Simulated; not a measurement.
Defect: interstitial Zn in zinc-blende BN, charge state +2. Method: PBE, PAW (plane waves to 420 eV).

Settings: 64 host sites, the relaxed PBE lattice, a 2×2×2 k-point mesh shifted by half a step, smearing 0.01 eV, spin-restricted, no image-charge correction. No zero-point or tunnelling terms. The charge state is imposed; whether it is stable for some Fermi level was not computed. Sites that were not tried may lie lower. The start lies 0.55 eV above the lowest site run (PBE).

Barriers: single points on a 3×3×3 k-point mesh shifted by half a step at the bands' geometries.

The step: a concerted move, in which Zn travels most (a rearrangement that moves the defect's centre by under 1 Å). Atoms about the jump, Cartesian Å from the middle of the jump, before and after:

| atom | x0 | y0 | z0 | x1 | y1 | z1 |
|---|---|---|---|---|---|---|
| Zn1 | -0.30 | -0.30 | 0.00 | 0.30 | 0.30 | 0.00 |
| N2 | 0.18 | -0.08 | 1.72 | 0.08 | -0.18 | 1.72 |
| B3 | -1.22 | 1.26 | 0.49 | -1.26 | 1.22 | 0.49 |
| B4 | 1.26 | -0.79 | 0.92 | 0.79 | -1.26 | 0.92 |
| N5 | -2.02 | 0.18 | -0.22 | -1.87 | 0.04 | -0.31 |
| N6 | -0.04 | 1.87 | -0.31 | -0.18 | 2.02 | -0.22 |
| B7 | -0.79 | -1.22 | -1.56 | -0.93 | -0.93 | -1.24 |
| B8 | 0.93 | 0.93 | -1.24 | 1.22 | 0.79 | -1.56 |
| N9 | -0.08 | -2.02 | -0.48 | -0.01 | -1.87 | -0.26 |
| N10 | 1.87 | 0.01 | -0.26 | 2.02 | 0.08 | -0.48 |
| N11 | 0.01 | -0.04 | -2.17 | 0.04 | -0.01 | -2.17 |
| B12 | -0.87 | -0.94 | 2.47 | -0.95 | -0.95 | 2.49 |
| B13 | 0.95 | 0.95 | 2.49 | 0.94 | 0.87 | 2.47 |
| B14 | -2.77 | -0.87 | 0.63 | -2.74 | -0.91 | 0.62 |
| B15 | 0.91 | 2.74 | 0.62 | 0.87 | 2.77 | 0.63 |
| N16 | -1.79 | -1.79 | 1.48 | -1.83 | -1.81 | 1.52 |
| N17 | 1.81 | 1.83 | 1.52 | 1.79 | 1.79 | 1.48 |
| B18 | -0.94 | -2.77 | 0.56 | -0.96 | -2.74 | 0.64 |
| B19 | 2.74 | 0.96 | 0.64 | 2.77 | 0.94 | 0.56 |
| N20 | -1.86 | 1.89 | 1.57 | -1.89 | 1.86 | 1.57 |
| B21 | -2.79 | 0.95 | -1.25 | -2.74 | 0.94 | -1.27 |
| B22 | -0.94 | 2.74 | -1.27 | -0.95 | 2.79 | -1.25 |
| B23 | 0.95 | -2.79 | -1.26 | 0.92 | -2.74 | -1.21 |
| B24 | 2.74 | -0.92 | -1.21 | 2.79 | -0.95 | -1.26 |
| N25 | 1.89 | -1.88 | 1.56 | 1.88 | -1.89 | 1.56 |
| B26 | -0.92 | 0.91 | -3.04 | -0.91 | 0.92 | -3.04 |
| N27 | -1.83 | 1.81 | -2.14 | -1.81 | 1.83 | -2.14 |
| B28 | 0.96 | -0.94 | -3.04 | 0.94 | -0.96 | -3.04 |
| N29 | -1.88 | -1.86 | -2.19 | -1.80 | -1.80 | -2.11 |
| N30 | 1.80 | 1.80 | -2.11 | 1.86 | 1.88 | -2.19 |
| N31 | 1.83 | -1.83 | -2.11 | 1.83 | -1.83 | -2.11 |

**Question.** Where do these atoms stand at the saddle point, and how high is it?

**Answer.** 
```tsv
atom	x	y	z
Zn1	-0.07	0.07	-0.03
N2	0.16	-0.15	1.72
B3	-1.29	1.30	0.45
B4	1.08	-1.07	0.80
N5	-1.95	0.08	-0.32
N6	-0.06	1.96	-0.32
B7	-0.94	-1.00	-1.36
B8	1.01	0.95	-1.36
N9	0.01	-1.89	-0.30
N10	1.90	0.00	-0.30
N11	0.01	0.00	-2.17
B12	-0.88	-0.94	2.46
B13	0.95	0.89	2.46
B14	-2.75	-0.90	0.63
B15	0.91	2.76	0.63
N16	-1.80	-1.79	1.51
N17	1.80	1.81	1.51
B18	-0.92	-2.72	0.62
B19	2.74	0.93	0.62
N20	-1.87	1.89	1.57
B21	-2.78	0.95	-1.27
B22	-0.94	2.79	-1.27
B23	0.93	-2.74	-1.22
B24	2.75	-0.92	-1.22
N25	1.91	-1.90	1.58
B26	-0.92	0.93	-3.06
N27	-1.82	1.83	-2.14
B28	0.95	-0.93	-3.04
N29	-1.83	-1.83	-2.15
N30	1.84	1.84	-2.15
N31	1.83	-1.82	-2.11
```
It lies 0.16 eV above the start and 0.16 eV above the end. The check of the saddle point's order was inconclusive, and it lies on a symmetry element of the cell, where a band can be held.
